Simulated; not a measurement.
Time series of an NVE run of CoSi2 (fluorite type), cell Co32Si64, begun in the crystal structure [in the run: it stayed crystalline; density 4.91 g/cm³]. The numbers are results of PBE (plane waves, PAW), not measurements. Free energies are counted from the first row's. On the run's last frame a denser k-mesh moved the forces by 0.027 eV/Å rms, the static pressure by -0.16 GPa and the free energy by 2 meV/atom, which is about how far such values are converged.

| t (fs) | F − F0 (eV) | E_kin (eV) | P (GPa) |
|---|---|---|---|
| 0.0 | 0.000 | 3.522 | 0.09 |
| 216.0 | -0.231 | 3.753 | 0.00 |
| 432.0 | 0.037 | 3.486 | 0.06 |
| 648.0 | -0.469 | 3.990 | -0.08 |
| 864.0 | -0.049 | 3.572 | 0.04 |
| 1080.0 | -0.562 | 4.082 | -0.16 |
| 1296.0 | -0.453 | 3.973 | -0.05 |
| 1512.0 | -0.548 | 4.069 | -0.15 |
| 1728.0 | -0.156 | 3.678 | 0.04 |
| 1944.0 | -0.235 | 3.756 | -0.06 |
| 2160.0 | -0.525 | 4.045 | -0.08 |
| 2376.0 | -0.176 | 3.698 | 0.01 |
| 2592.0 | -0.444 | 3.964 | -0.02 |
| 2808.0 | -0.694 | 4.213 | -0.16 |
| 3024.0 | -0.228 | 3.751 | 0.02 |
| 3240.0 | -0.076 | 3.598 | 0.03 |
| 3456.0 | -0.279 | 3.800 | -0.06 |
| 3672.0 | -0.182 | 3.703 | 0.02 |
| 3888.0 | -0.426 | 3.946 | -0.01 |
| 4104.0 | -0.095 | 3.616 | 0.05 |
| 4320.0 | -0.397 | 3.918 | -0.05 |
| 4536.0 | -0.159 | 3.680 | 0.06 |
| 4752.0 | -0.050 | 3.572 | 0.06 |
| 4968.0 | 0.146 | 3.376 | 0.14 |
| 5184.0 | -0.286 | 3.806 | 0.03 |
| 5400.0 | -0.086 | 3.607 | 0.01 |
| 5616.0 | -0.449 | 3.969 | -0.07 |
| 5832.0 | -0.447 | 3.967 | 0.00 |
| 6048.0 | -0.290 | 3.810 | 0.03 |
| 6264.0 | -0.234 | 3.754 | 0.05 |
| 6480.0 | -0.235 | 3.755 | 0.03 |
| 6696.0 | -0.187 | 3.707 | 0.12 |
| 6912.0 | -0.263 | 3.783 | 0.03 |
| 7128.0 | -0.272 | 3.792 | 0.04 |

Problem. Estimate the mean temperature and pressure of the run and judge its energy conservation.

Solution. With 3N − 3 = 285 degrees of freedom, T = 2⟨E_kin⟩/((3N − 3)k_B) = 309 K over all steps; mean pressure 0.00 ± 0.01 GPa; F + E_kin drifts by 0.00 meV/atom per ps, negligible against the kinetic energy of 40 meV/atom.
